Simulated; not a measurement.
Here is the relaxed structure of a cell with a dislocation dipole in Ge (diamond structure):

```xyz
96
Lattice="28.221 0.000 0.000 13.522 19.955 -1.018 0.000 0.000 4.073" Properties=species:S:1:pos:R:3 pbc="T T T"
Ge     3.181     0.155     1.559
Ge     3.342     2.648     1.802
Ge     5.703     3.482     1.802
Ge     5.752     5.976     1.896
Ge    -0.285     0.214    -0.739
Ge    28.080     2.660    -0.145
Ge     2.199     3.498    -0.210
Ge    30.463     5.979    -0.113
Ge     4.593     6.816    -0.134
Ge    32.833     9.311    -0.092
Ge    29.298     6.800     1.940
Ge    29.313     9.276     1.991
Ge    10.118     0.133     1.514
Ge    10.423     2.610     1.852
Ge    12.825     3.359     2.210
Ge    12.816     5.886     2.147
Ge     6.639     0.132    -0.515
Ge     6.852     2.627    -0.249
Ge     9.235     3.448    -0.184
Ge     9.276     5.952    -0.094
Ge    11.646     6.754     0.080
Ge    11.654     9.276     0.042
Ge     8.113     6.803     1.939
Ge     8.134     9.310     1.968
Ge    10.492    10.144     2.058
Ge    10.496    12.665     2.019
Ge    12.859    13.505     2.133
Ge    12.873    16.026     2.154
Ge     6.967    10.151    -0.074
Ge    35.187    12.656    -0.093
Ge     9.320    13.522    -0.040
Ge    37.526    16.041    -0.104
Ge    11.686    16.877     0.096
Ge    39.964    19.410     0.124
Ge    36.285    16.832     1.892
Ge    36.060    19.312     1.641
Ge    17.856     0.121     2.638
Ge    17.636     2.600     2.366
Ge    19.969     3.456     2.359
Ge    19.908     5.942     2.258
Ge    14.354     0.110     0.584
Ge    14.074     2.576     0.234
Ge    16.429     3.422     0.295
Ge    16.371     5.920     0.198
Ge    18.722     6.758     0.213
Ge    18.705     9.248     0.179
Ge    15.177     6.743     2.216
Ge    15.172     9.258     2.173
Ge    17.535    10.081     2.213
Ge    17.550    12.580     2.229
Ge    19.910    13.402     2.231
Ge    19.956    15.895     2.303
Ge    14.008    10.117     0.123
Ge    14.019    12.634     0.110
Ge    16.392    13.428     0.193
Ge    16.436    15.923     0.263
Ge    18.809    16.740     0.283
Ge    19.002    19.235     0.480
Ge    15.285    16.785     2.304
Ge    15.531    19.274     2.549
Ge    24.840     0.249     2.922
Ge    24.634     2.657     2.258
Ge    26.939     3.533     1.939
Ge    26.944     6.002     1.997
Ge    21.343     0.160     0.588
Ge    21.160     2.641     0.339
Ge    23.477     3.510     0.218
Ge    23.428     5.984     0.167
Ge    25.768     6.808    -0.012
Ge    25.770     9.278     0.042
Ge    22.247     6.790     2.207
Ge    22.234     9.267     2.188
Ge    24.587    10.076     2.098
Ge    24.594    12.545     2.145
Ge    26.955    13.320     2.043
Ge    26.945    15.787     2.032
Ge    21.054    10.075     0.158
Ge    21.060    12.554     0.185
Ge    23.412    13.345     0.130
Ge    23.415    15.815     0.206
Ge    25.756    16.565     0.015
Ge    25.774    18.990     0.129
Ge    22.315    16.709     2.275
Ge    22.470    19.210     2.503
Ge    31.655    10.125     1.947
Ge    31.648    12.614     1.938
Ge    33.992    13.463     1.934
Ge    33.947    15.957     1.856
Ge    28.130    10.069    -0.032
Ge    28.136    12.538    -0.008
Ge    30.461    13.418    -0.100
Ge    30.416    15.909    -0.171
Ge    32.746    16.767    -0.200
Ge    32.557    19.249    -0.391
Ge    29.229    16.721     1.858
Ge    29.064    19.205     1.636
```

k-points: Γ-centred 1×1×5 mesh; occupations: Fermi-Dirac, 0.050 eV; spin polarisation not allowed. No spin-orbit coupling.

What energy per length of line does the program with PBE give over the perfect cell, and how are the core atoms bonded?


- energy over the perfect cell per length of line (core and elastic energy of this array, and the fault between the partials): 0.379 eV/Å
- number of neighbours within 2.975 Å: 3 for 1 atom, 4 for 94 atoms, 5 for 1 atom
- mean Ge-Ge distance (least to greatest): 2.498 Å (2.428 to 2.908)
- electronic character of the cell: bands cross the Fermi level
